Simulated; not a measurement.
Unnamed-code run on NbMoO4 (Cmmm, 6 atoms in the cell): self-consistent single point.

Method of the run: r2SCAN+U, default PAW files made with PBE (plane waves; the unnamed code).

```
NbMoO4
1.0
    3.34647    -3.38971     0.00000
    3.34647     3.38971     0.00000
    0.00000     0.00000     3.14577
Nb Mo O
1 1 4
Direct
  0.50000   0.50000   0.50000
  0.00000   0.00000   0.00000
  0.19841   0.19841   0.50000
  0.80159   0.80159   0.50000
  0.69764   0.30236   0.00000
  0.30236   0.69764   0.00000
```
Moments meant for the start (each program seeds them in its own way; μB, in the order of the atoms Nb Mo O O O O): 1.0 2.0 0.0 0.0 0.0 0.0.

Reference input (self-consistent single point, DFT, r2SCAN+U, plane waves, default PAW files made with PBE): basis.ecutwfc = 500 eV; kpoints.mp_grid.grid = 5 5 7; hamiltonian.xc = r2scan; hamiltonian.pseudopotentials = {kind: paw} (the program's default PAW files); hamiltonian.hubbard.sites = [{species: Mo, l: d, u_eff: 4.38}] eV; magnetization.spin_polarized = true; scf.occupations.method = methfessel_paxton; scf.occupations.width = 0.2 eV. This run's input differs from it in these lines:

Unnamed-code input:
```diff
@@ -23,3 +23,3 @@
 scf:
-  occupations: { method: methfessel_paxton, width: 0.2 }
+  occupations: { method: methfessel_paxton, width: 0.03 }
 output:
```

Output (repeated stretches shortened):

```
SCF iter   1: F=—  HF=-11806.008990 eV  |F-HF|=—  |Δ(HF+E_count)|=         —  Δρ=5.86e-2 (↑4.66e-2 ↓5.86e-2)  dr2=9.66e0  dr2_τ=2.89e-1  dr2_m=1.70e-1  M=2.881 μB ∫|m|=3.150 μB  β_m=1.00  ethr=3.10e-3  ⟨swp⟩=6.1  Hψ=8971  notcnv=0
all-band conjugate gradients solve this SCF's bands
preconditioner: auto → Kerker (q_TF=auto, 2.580 Å⁻¹)
spin=Collinear: Kerker preconditioning applied to the charge; magnetization (m = ρ↑ − ρ↓) channel mixes plain (no charge-response kernel on spin).
   [... lines left out ...]
SCF iter  24: F=—  HF=-11806.571703 eV  |F-HF|=—  |Δ(HF+E_count)|=   3.28e-7  S|Δr|=    0.00e0  Δρ=7.59e-6 (↑7.59e-6 ↓7.14e-6)  dr2=1.52e-7  dr2_τ=2.35e-9  dr2_m=6.27e-9  M=3.000 μB ∫|m|=3.112 μB  β_m=1.20  ethr=1.66e-9  ⟨swp⟩=2.4  Hψ=3586  notcnv=0 [...]
SCF iter  25: F=-11806.571703 eV  HF=-11806.571703 eV  |F-HF|=5.21e-9  |Δ(HF+E_count)|=   2.01e-8  S|Δr|=    0.00e0  Δρ=3.60e-6 (↑3.60e-6 ↓2.69e-6)  dr2=2.25e-8  dr2_τ=4.04e-10  dr2_m=7.19e-10  M=3.000 μB ∫|m|=3.112 μB  ethr=1.96e-10  ⟨swp⟩=9.7  [...]
SCF 1 converged in 25 iterations: F = -11806.571703 eV  dr2 = 2.25e-8
the last iteration of the SCF fills more bands at one k-point than at another: 26 at σ=↑ k=3 and 28 at σ=↑ k=0 …
Stability not checked (fill_not_monotonic)
Magnetization: 3.0000 μB (27.0000 up, 24.0000 down)
Absolute magnetization: 3.1137 μB (∫|ρ↑−ρ↓|, with the PAW one-centre terms)
Spin contamination: 0.0276 ħ² per cell (⟨S²⟩ above its minimum at these occupations)
   [... lines left out ...]
Free energy (F): -11806.571703 eV
Fermi energy:    11.797654 eV
   [... lines left out ...]
  atom   6  O      0.00000000    -2.56659125    -0.00000000
--- Stress (GPa, compression-positive) ---
       -5.066183      -0.000000       0.000000
       -0.000000       2.680915      -0.000000
        0.000000      -0.000000       2.852129
  P = ⅓ Tr σ = 0.1556 GPa (1.556 kbar)
  The stress holds the Pulay correction. Without it, at fixed plane waves, as pw.x and ABINIT print it: P = 0.0468 GPa
Occupation matrices written to occupation_matrices
```

The run converged in 25 iterations. 

The starting cell comes from a database of computed structures (which also holds hypothetical and non-ambient phases and stackings), without a prior relaxation at this level. The moments of Nb and Mo were started parallel; an antiparallel start was not tried here. With U or open f shells several self-consistent states can exist. Forces in this geometry exceed 1 eV/Å. The unnamed code's pressure includes its estimate of the finite-basis (Pulay) stress.

These are the values that this program gave, and no reference: magnets with a U can end in a higher state.

Cost on one core of a shared machine: roughly 70 s.
